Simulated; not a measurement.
## Worked example: self-consistent single point of AlFe3 (P4mm, 4 atoms in the cell) in the unnamed code

Method: PBEsol, default PAW files made with PBE (plane waves; the unnamed code).

Input:

Unnamed-code input:
```yaml
# AlFe3
crystal:
  lattice:
    - [3.621094, 0.000000, 0.000000]
    - [0.000000, 3.621094, 0.000000]
    - [0.000000, 0.000000, 3.621094]
  atoms:
    - { symbol: Al, position: [0.000000, 0.000000, 0.013808] }
    - { symbol: Fe, position: [0.000000, 0.500000, 0.500000], spin: 4.0 }
    - { symbol: Fe, position: [0.500000, 0.000000, 0.500000], spin: 4.0 }
    - { symbol: Fe, position: [0.500000, 0.500000, 0.000000], spin: 4.0 }
basis:
  ecutwfc: 30.9 Ry
kpoints:
  mp_grid:
    grid: [9, 9, 9]
hamiltonian:
  xc: pbesol
  pseudopotentials:
    kind: paw
magnetization:
  spin_polarized: true
scf:
  occupations:
    method: fermi_dirac
    width: 0.0073 Ry
output:
  forces: true
  eigenvalues: true
  stress: true
```

Output (repeated stretches shortened):

```
WARN dft: RAYON_NUM_THREADS=1 ignored (pool sized by the plan → 1); use --threads N
Pseudopotentials: kind: paw
Pseudopotential: Al, paw, valence charge 3
Pseudopotential: Fe, paw, valence charge 16
Crystal: 4 atoms, lattice volume = 47.481 Å³
Basis set: ecut = 420.4159175005146 eV, 925 PW (Γ), exchange–correlation on 50×50×50 points (8 copies of the dense FFT grid, shifted against one another)
Bands: 38, of which v1, the nominal top of the filled ones, is band 26 counted from 1 (25 counted from 0)
Symmetry: 8 space group operations
Space group: P4mm (ITA 99), of the structure as read, at distance tolerance 3.6e-5 Å
Magnetic group: BNS 99.163 (UNI 823), of the structure as read, at distance tolerance 3.6e-5 Å
k-points: 75 of 729 (time reversal used)
PAW frozen core: Al, regenerated for the run's functional, and the local potential with it
PAW frozen core: Fe, regenerated for the run's functional, and the local potential with it
Initial density: superposition of atomic densities (chi_scale 0.1, normalization cell)
Starting moments: Σ|m| = 12 μB on 3 of 4 sites
Initial wavefunctions: pseudopotential atomic-orbital guess
Eigensolver: davidson
Functional: x = pbesol(κ = 0.804, μ = 0.12345679012345678), c = pbesol(β = 0.046)
SCF iter   1: F=—  HF=-13873.495073 eV  |F-HF|=—  |Δ(HF+E_count)|=         —  Δρ=2.05e-1 (↑2.05e-1 ↓9.71e-2)  dr2=5.11e0  dr2_m=9.45e0  M=6.610 μB ∫|m|=6.894 μB  β_m=0.30  ethr=3.10e-3  ⟨swp⟩=6.5  Hψ=21531  notcnv=0
Mixer restart at iter 1: flushing history
all-band conjugate gradients solve this SCF's bands
preconditioner: auto → Kerker (q_TF=auto, 2.761 Å⁻¹)
spin=Collinear: Kerker preconditioning applied to the charge; magnetization (m = ρ↑ − ρ↓) channel mixes plain (no charge-response kernel on spin).
SCF iter   2: F=—  HF=-13870.692598 eV  |F-HF|=—  |Δ(HF+E_count)|=    2.80e0  Δρ=9.71e-2 (↑9.71e-2 ↓7.60e-2)  dr2=4.71e-1  dr2_m=3.17e0  M=6.979 μB ∫|m|=7.302 μB  β_m=0.45  ethr=3.10e-3  ⟨swp⟩=2.7  Hψ=10551  notcnv=0  defer=377
SCF iter   3: F=—  HF=-13871.421495 eV  |F-HF|=—  |Δ(HF+E_count)|=   7.29e-1  Δρ=3.53e-2 (↑3.46e-2 ↓3.53e-2)  dr2=1.68e-1  dr2_m=5.10e-1  M=6.885 μB ∫|m|=7.246 μB  β_m=0.60  ethr=9.24e-4  ⟨swp⟩=2.9  Hψ=8959  notcnv=0  defer=377
SCF iter   4: F=—  HF=-13871.863374 eV  |F-HF|=—  |Δ(HF+E_count)|=         —  Δρ=9.48e-3 (↑8.13e-3 ↓9.48e-3)  dr2=2.12e-1  dr2_m=8.48e-4  M=6.761 μB ∫|m|=7.166 μB  β_m=0.60  ethr=3.30e-4  ⟨swp⟩=2.2  Hψ=9374  notcnv=0  defer=386
Mixer restart at iter 4: flushing history
SCF iter   5: F=—  HF=-13871.839305 eV  |F-HF|=—  |Δ(HF+E_count)|=   2.41e-2  Δρ=5.22e-3 (↑5.22e-3 ↓4.27e-3)  dr2=4.28e-2  dr2_m=4.04e-3  M=6.714 μB ∫|m|=7.111 μB  β_m=0.70  ethr=3.30e-4  ⟨swp⟩=2.0  Hψ=8327  notcnv=0  defer=385
SCF iter   6: F=—  HF=-13871.821793 eV  |F-HF|=—  |Δ(HF+E_count)|=   1.75e-2  Δρ=3.25e-3 (↑3.25e-3 ↓2.61e-3)  dr2=2.52e-2  dr2_m=9.67e-5  M=6.727 μB ∫|m|=7.127 μB  β_m=0.67  ethr=8.39e-5  ⟨swp⟩=2.5  Hψ=10366  notcnv=0  defer=385
SCF iter   7: F=—  HF=-13871.813931 eV  |F-HF|=—  |Δ(HF+E_count)|=   7.86e-3  Δρ=2.81e-3 (↑2.81e-3 ↓1.64e-3)  dr2=5.79e-3  dr2_m=1.69e-4  M=6.699 μB ∫|m|=7.095 μB  β_m=0.83  ethr=4.95e-5  ⟨swp⟩=2.0  Hψ=8975  notcnv=0  defer=385
SCF iter   8: F=—  HF=-13871.814924 eV  |F-HF|=—  |Δ(HF+E_count)|=   9.93e-4  Δρ=3.30e-4 (↑3.30e-4 ↓2.70e-4)  dr2=2.71e-4  dr2_m=6.50e-6  M=6.712 μB ∫|m|=7.111 μB  β_m=0.92  ethr=1.14e-5  ⟨swp⟩=2.1  Hψ=7697  notcnv=0  defer=385
SCF iter   9: F=—  HF=-13871.814882 eV  |F-HF|=—  |Δ(HF+E_count)|=   4.16e-5  Δρ=3.41e-4 (↑3.41e-4 ↓2.71e-4)  dr2=1.28e-4  dr2_m=1.44e-6  M=6.712 μB ∫|m|=7.111 μB  β_m=0.70  ethr=5.31e-7  ⟨swp⟩=2.0  Hψ=7850  notcnv=0  defer=385
SCF iter  10: F=—  HF=-13871.814864 eV  |F-HF|=—  |Δ(HF+E_count)|=   1.79e-5  Δρ=8.61e-5 (↑6.98e-5 ↓8.61e-5)  dr2=1.01e-5  dr2_m=1.24e-7  M=6.712 μB ∫|m|=7.111 μB  β_m=0.76  ethr=2.50e-7  ⟨swp⟩=2.3  Hψ=7910  notcnv=0  defer=385
SCF iter  11: F=—  HF=-13871.814868 eV  |F-HF|=—  |Δ(HF+E_count)|=   3.39e-6  Δρ=2.78e-5 (↑1.56e-5 ↓2.78e-5)  dr2=7.62e-7  dr2_m=3.54e-8  M=6.712 μB ∫|m|=7.112 μB  β_m=0.88  ethr=1.98e-8  ⟨swp⟩=2.1  Hψ=7026  notcnv=0  defer=385
SCF iter  12: F=—  HF=-13871.814868 eV  |F-HF|=—  |Δ(HF+E_count)|=   1.12e-7  Δρ=5.21e-6 (↑5.21e-6 ↓4.60e-6)  dr2=3.66e-8  dr2_m=1.04e-10  M=6.712 μB ∫|m|=7.112 μB  β_m=0.91  ethr=1.49e-9  ⟨swp⟩=2.0  Hψ=7534  notcnv=0  defer=385
SCF iter  13: F=-13871.814868 eV  HF=-13871.814868 eV  |F-HF|=7.54e-8  |Δ(HF+E_count)|=   6.62e-9  Δρ=9.55e-6 (↑3.63e-6 ↓9.55e-6)  dr2=8.14e-8  dr2_m=4.08e-9  M=6.712 μB ∫|m|=7.112 μB  ethr=7.17e-11  ⟨swp⟩=7.0  Hψ=22310  notcnv=0
SCF 1 converged in 13 iterations: F = -13871.814868 eV  dr2 = 8.14e-8
SCF converged after 13 iterations
Magnetization: 6.7124 μB (28.8562 up, 22.1438 down)
Absolute magnetization: 7.1122 μB (∫|ρ↑−ρ↓|, with the PAW one-centre terms)
Spin contamination: 0.1207 ħ² per cell (⟨S²⟩ above its minimum at these occupations)
Per-site moments (μB) at R_I (Å): [(-0.09026549015275516, 1.0417242973945704), (2.2746449700216016, 1.0417242973945704), (2.274644970021601, 1.0417242973945704), (2.281653035669576, 1.056206300619492)]
Free energy (F): -13871.814868 eV
Harris-Foulkes:  -13871.814868 eV  (|F-HF|=7.54e-8)
Internal energy: -13871.731173 eV  (E = F + TS)
E sigma→0 (E₀):  -13871.773020 eV
Entropy (-TS):   -0.083695 eV (-20.924 meV/atom)
Fermi energy:    15.999276 eV
--- Per-component energies (eV) ---
  E_band       = -725.942428
  E_kinetic    = 1078.850846
  E_local      = -7453.914398  (includes V_loc(G=0)·N_el)
  E_nonlocal   = 670.807105
  E_hartree    = 3180.538204
  E_xc         = -392.153422
  E_vxc        = -485.219908  (∫ρ·V_xc dr)
  E_paw        = -4460.672227  (= ΣΔE_a)
  E_vpaw       = -897.542499  (= ΣTr[D̂ρ^β])
  E_aug_tail   = 0.002543  (compensation charges beyond the density's cutoff)
  E_ewald      = -6495.746567
  E_core_change = 0.556744  (= ΣΔE_core)
  E_smearing   = -0.083695  (= −TS)
  E_closure    = -0.000000  (closes the sum)
  Σ components = -13871.814868   (vs F -13871.814868, Δ=0.00e0)
--- Forces (eV/Å), atoms counted from 1 ---
  atom   1  Al    -0.00000000     0.00000000    -0.47329306
  atom   2  Fe     0.00000000     0.00000000     0.24630345
  atom   3  Fe     0.00000000     0.00000000     0.24630345
  atom   4  Fe     0.00000000     0.00000000    -0.01932175
  max |Σ_I F_I| component: 7.90e-6 eV/Å
--- Stress (GPa, compression-positive) ---
       -3.365233       0.000000       0.000000
        0.000000      -3.365233       0.000000
        0.000000       0.000000      -3.392105
  P = ⅓ Tr σ = -3.3742 GPa (-33.742 kbar)
  The stress holds the Pulay correction. Without it, at fixed plane waves, as pw.x and ABINIT print it: P = -3.4655 GPa
--- Band table (eV; the first three rows and the last of 150) ---
  k-point 0 ↑: bands = ["-71.8937", "-71.8328", "-71.8312", "-38.1605", "-38.1605", "-38.1604", "-38.0322", "-38.0322", "-38.0310", "-37.9136", "-37.9129", "-37.9129", "6.0923", "10.7224", "11.7232", "11.7275", "12.1295", "12.1295", "12.1299", [...]
  k-point 1 ↑: bands = ["-71.8920", "-71.8344", "-71.8312", "-38.1564", "-38.1564", "-38.1539", "-38.0335", "-38.0335", "-38.0314", "-37.9209", "-37.9159", "-37.9159", "6.2409", "10.7885", "11.6546", "11.8291", "12.1573", "12.1573", "12.1714", [...]
  k-point 2 ↑: bands = ["-71.8872", "-71.8391", "-71.8312", "-38.1448", "-38.1448", "-38.1354", "-38.0375", "-38.0375", "-38.0323", "-37.9418", "-37.9235", "-37.9235", "6.6786", "10.9023", "11.4366", "12.1143", "12.2323", "12.2323", "12.2872", [...]
  k-point 74 ↓: bands = ["-69.2511", "-69.2492", "-69.2488", "-35.6490", "-35.6433", "-35.6425", "-35.6408", "-35.4203", "-35.4194", "-35.4185", "-35.3147", "-35.3145", "10.4349", "12.4433", "12.7702", "12.7752", "13.9529", "13.9615", "14.0932", [...]
```

The run converged in 13 iterations.

The starting cell comes from a database of computed structures (which also holds hypothetical and non-ambient phases and stackings), without a prior relaxation at this level. Its lattice was rescaled by up to half a per cent. One atom was moved a little off its site on purpose. The magnetic order is the one reached from the typed start; others were not searched systematically. With a pressure of about -3 GPa the cell is away from its equilibrium volume at this level. The unnamed code's pressure includes its estimate of the finite-basis (Pulay) stress.

Cost on one core of a shared machine: roughly 40 s.
